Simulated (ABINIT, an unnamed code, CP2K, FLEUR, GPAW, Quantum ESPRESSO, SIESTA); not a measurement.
## One structure in several programs: Ba (Cmcm, 2 atoms in the cell)

Self-consistent single point, at a second geometry (lattice scaled by 0.98). First geometry:

```
Ba
1.0
    2.15649    -3.91208     0.00000
    2.15649     3.91208     0.00000
    0.00000     0.00000     7.26927
Ba
2
Direct
  0.64960   0.35040   0.75000
  0.35040   0.64960   0.25000
```

Shared settings, as the unnamed code writes them: kpoints.mp_grid.grid = 6 6 3; scf.occupations.method = gaussian; scf.occupations.width = 0.272 eV. Potentials and cutoffs stand in the table.

```
code                                                                                                                                      model  ΔF from the first geometry (meV/atom)  pressure (GPa)  largest force (eV/Å)           cutoff
----------------  -----------------------------------------------------------------------------------------------------------------------------  -------------------------------------  --------------  --------------------  ---------------
CP2K                                                                 PBEsol, GPW, DZVP-MOLOPT-SR-GTH basis, GTH-PBE potentials (GTH_POTENTIALS)                                   15.6            0.89                 0.062      grid 500 Ry
Quantum ESPRESSO                                                          PBEsol, PseudoDojo standard norm-conserving (PBESOL) pseudopotentials                                   -3.1            0.13                 0.047            60 Ry
SIESTA            GGA PBEsol, numerical atomic orbitals DZP, PseudoDojo PBEsol standard norm-conserving potentials (rewritten from UPF to PSML)                                  156.9            8.14                 0.096      grid 350 Ry
FLEUR                                                                           PBEsol, all-electron FLAPW (FLEUR), scalar-relativistic valence                                      –               –                 0.047  Kmax 3.8 1/bohr
GPAW                                                                                      PBEsol, GPAW PAW datasets PBEsol (made by gpaw-setup)                                   -1.6            0.20                 0.047           550 eV
unnamed                                                                                                         PBEsol, PAW files made with PBE                                   -3.0            0.13                 0.047          default
ABINIT                                                           PBEsol, norm-conserving pseudopotentials (PseudoDojo nc-sr-04 PBEsol standard)                                   -3.1            0.13                 0.047           762 eV
```

A dash marks a value that a program does not give, or that is left out as unsure.

The spread over the programs that give each value: ΔF from the first geometry within 160.0 meV/atom; pressure within 8.01 GPa; largest force within 0.049 eV/Å.

CP2K and SIESTA use small atom-centred bases, whose incompleteness enters energy differences, pressures, forces and empty levels differently from a plane-wave cutoff. Their ΔF even has the opposite sign to that of the plane-wave programs, and SIESTA's 156.9 meV/atom is no measure of how barium responds to compression. FLEUR treats all electrons, but the usual bases taken here (sphere radii, linearisation, local orbitals, empty states) were not tested for convergence, so the values are no reference for the others. The unnamed code's pressure is given at a fixed set of plane waves, as the other plane-wave codes print theirs. In the pressure, SIESTA (by 8.01) lies more than 1 GPa from the median of the plane-wave programs.

The starting cell comes from a database of computed structures (which also holds hypothetical and non-ambient phases and stackings), without a prior relaxation at this level. Its lattice was rescaled by a random factor within 2.5 % of one. For this run, on top of that: lattice scaled by 0.98.

Left out of this page: Elk (not drawn, or without a comparable value).

Keys are those of the unnamed code.
